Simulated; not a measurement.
A geometry from early in the relaxation of a constructed model of the (0001) surface of hcp Zr, a pseudomorphic layer of Ge in the host's stacking (bottom of the slab: a bare face, its two planes held).

```xyz
7
Lattice="3.2325 0.0000 0.0000 -1.6162 2.7994 0.0000 0.0000 0.0000 31.5000" Properties=species:S:1:pos:R:3 pbc="T T T"
Zr     1.6162     0.9331     8.0686
Zr     0.0000     1.8663    10.6537
Zr     1.6162     0.9331    13.2387
Zr     0.0000     1.8663    15.8237
Zr     1.6162     0.9331    18.4087
Zr     0.0000     1.8663    20.9937
Ge     1.6162     0.9331    23.4314
```

Set-up: 7 atoms, 15.4 Å thick at the start; mesh 13x13x1; 0.1 eV smearing; dipole correction on; one frame; symmetry of the start imposed; no spin, no spin-orbit, no U.

**Question.** Which of the free atoms feel forces over three tenths of the largest in PBE run with an electronic-structure code, and what are they? Held atoms (counted from 1): 1, 2.

**Answer.** 

| atom | Fx (eV/Å) | Fy | Fz |
|---|---|---|---|
| Ge7 | 0.00 | 0.00 | -0.30 |
| Zr6 | 0.00 | 0.00 | 0.18 |
| Zr5 | 0.00 | 0.00 | 0.16 |
